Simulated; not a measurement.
Start from SrTe in the rock salt structure (space group Fm-3m, No. 225; a = 6.719 Å). Axes: x, y, z lie along the cube axes.

Structures relaxed with PBE (plane waves to 420 eV, PAW, no SOC).

Base:

Simulated powder pattern, Co Kα, λ = 1.79026 Å (kinematic, ideal powder, no thermal factors, no anomalous dispersion; the 14 strongest lines at most, above 2 %, up to 2θ = 90°):

```csv
2θ (°),I/Imax (%),hkl
26.68,5.3,(111)
30.91,100,(200)
44.27,76,(220)
52.44,2.5,(311)
54.97,27,(222)
64.40,13,(400)
73.14,35,(420)
81.48,27,(422)
```

After one change:

Simulated powder pattern, Co Kα, λ = 1.79026 Å (kinematic, ideal powder, no thermal factors, no anomalous dispersion; the 14 strongest lines at most, above 2 %, up to 2θ = 90°):

```tsv
2θ (°)	I/Imax (%)
27.15	3.9
31.18	100
44.07	39
45.26	36
53.93	7.3
55.98	20
65.02	13
72.99	18
74.74	17
80.20	7.1
82.75	13
83.60	6.5
```

Question: Name the change that was made.
(A) biaxial strain −1.25 %, plane normal [111], relaxed out of plane
(B) biaxial strain −2.08 %, plane normal [111], relaxed out of plane
(C) biaxial strain +0.83 %, plane normal [111], relaxed out of plane
(D) biaxial strain −2.50 %, plane normal [111], relaxed out of plane

Answer: B, biaxial strain −2.08 %, plane normal [111], relaxed out of plane. Its volume per atom is 37.00 Å³ against 37.92 Å³, and its space group is R-3m (No. 166).

Whether these cells are dynamically stable was not tested.

The program is a first-principles code.
